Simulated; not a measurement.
Start of a relaxation of AlN-ML on BP-ML (BP-ML is planar boron phosphide; with B/P of the lower layer towards Al/N of the upper; BP-ML and AlN-ML a predicted or substrate-bound sheet, here free; layers strained to one cell):

```
CELL_PARAMETERS angstrom
      3.20577     0.00000     0.00000
     -1.60289     2.77628     0.00000
      0.00000     0.00000    21.35000
ATOMIC_POSITIONS crystal
  B  0.33333 0.66667 0.42155
  P  0.66667 0.33333 0.42155
  Al 0.33333 0.66667 0.57845
  N  0.00000 0.00000 0.57845
```

The numbers are results of PBE (plane waves to 420 eV, PAW), not measurements. No spin–orbit coupling. Its k-point mesh 12×12×1, Fermi–Dirac width 0.01 eV. A dipole correction is on.

Without a dispersion term the force test is met over a range of spacings. Held fixed: the whole cell; free forces relaxed under 0.012 eV/Å.

What does it relax into, and how much energy is released?

The energy falls by 0.019 eV, and the end has space group P3m1, which the start had and the run cannot lower; the largest move of an atom within the cell is 0.248 Å (N4).

```
CELL_PARAMETERS angstrom
      3.20577     0.00000     0.00000
     -1.60289     2.77628     0.00000
      0.00000     0.00000    21.35000
ATOMIC_POSITIONS crystal
  B  0.33333 0.66667 0.41000
  P  0.66667 0.33333 0.41026
  Al 0.33333 0.66667 0.58967
  N  0.00000 0.00000 0.59006
```
